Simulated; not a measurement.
A stack in vacuum: TiSe2 (1×1) on CaF2-ML (1×1), started at antiparallel, no shift (TiSe2 octahedral (1T); facing Se atop F, held by symmetry; CaF2-ML a predicted or substrate-bound sheet, here free; layers strained to one cell).

All values below come from PBE+D3(BJ) (plane waves to 420 eV, PAW). No spin–orbit coupling; the runs are not spin-polarised. Its k-point mesh 15×15×1, Fermi–Dirac width 0.05 eV. A dipole correction is on.

Task: Predict its spacing, binding and band alignment.

Result: 
```
Quantity                                                                                                                       Value
------------------------------------------------------------------------------------------------------------------  ----------------
gap between facing atomic planes                                                                                              3.28 Å
step of the vacuum level across the stack (top less bottom)                                                                 +0.15 eV
in-plane strain of TiSe2 against the same sheet relaxed alone                                                                 +3.1 %
interaction energy of the frozen layers                                                                                 -12.9 meV/Å²
interaction energy without the D3 term at this geometry                                                                  +1.8 meV/Å²
work functions of the lower and upper faces                                                                         5.25 and 5.40 eV
electron and hole barriers of CaF2-ML, by shifting the isolated sheet's edges rigidly with the potential inside it  3.50 and 3.63 eV
work function of the free TiSe2 face                                                                                         5.38 eV
electron barrier by the Schottky–Mott rule, from the layers frozen as in the stack                                           3.73 eV
```
